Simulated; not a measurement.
**Layered BN with N stacked over N (P6₃/mmc, No. 194; start mp-7991): properties by level of theory**

This isn't the stacking of ordinary hexagonal BN, which has the same space group but B over N.

| level (code) | equilibrium lattice constant a (Å) | lattice parameter c (Å) |
|---|---|---|
| LDA | 2.488 | 7.087 |
| PBE | 2.512 | 8.984 |
| PBE-D3(BJ) | 2.506 | 7.098 |
| PBE-D4 | 2.506 | 7.024 |

Caveats: the relaxation could not lower the start's symmetry, so the cell can be a saddle point above a distorted one (LDA, PBE, PBE-D3(BJ), PBE-D4). The program's density-functional and Hartree–Fock values are scalar-relativistic unless marked +SOC, with PAW data made under PBE.

Computed values are for the static lattice. PBE without a dispersion correction barely binds the layers, so its c is only loosely determined.

A start named mp-… is a Materials Project structure, which can be a computed phase never made.

The program is a code for electronic structure.
